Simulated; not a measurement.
The structure below was relaxed with DFT with PBE, PAW potentials and a 420 eV plane-wave cutoff, no SOC.

Space group Cm (No. 8); a = 13.696 Å, b = 4.128 Å, c = 7.156 Å, α = 90.00°, β = 99.97°, γ = 90.00°

```tsv
atom	site	symmetry	x	y	z
P	2a	m	0.3098	0.0000	0.4363
P	2a	m	0.3238	0.5000	0.9419
P	2a	m	0.0613	0.0000	0.7039
P	2a	m	0.0555	0.5000	0.1685
Al	2a	m	0.0005	0.0000	0.9996
In	2a	m	0.0000	0.5000	0.4998
In	2a	m	0.2469	0.5000	0.2437
In	2a	m	0.2523	0.0000	0.7562
```

Question: Write out a cell with all atoms.

Answer: 
```
AlIn3P4
1.0
   13.69597     0.00000     0.00000
    0.00000     4.12762     0.00000
   -1.23911     0.00000     7.04827
P Al In
8 2 6
Cartesian
  3.70173   0.00000   3.07541
  3.26700   2.06381   6.63897
 -0.03276   0.00000   4.96145
  0.55096   2.06381   1.18775
 10.54971   2.06381   3.07541
 10.11498   0.00000   6.63897
  6.81523   2.06381   4.96145
  7.39895   0.00000   1.18775
 -1.23239   0.00000   7.04531
  5.61560   2.06381   7.04531
 -0.61871   2.06381   3.52259
  3.07981   2.06381   1.71774
  2.51857   0.00000   5.33008
  6.22927   0.00000   3.52259
  9.92779   0.00000   1.71774
  9.36655   2.06381   5.33008
```
This is the conventional cell.

These are small ordered cells, not random alloys; other orderings at the same x differ. Whether these cells are dynamically stable was not tested. The cell was made from InP by this change: x(Al) = 0.25, 8 atoms, Cm.
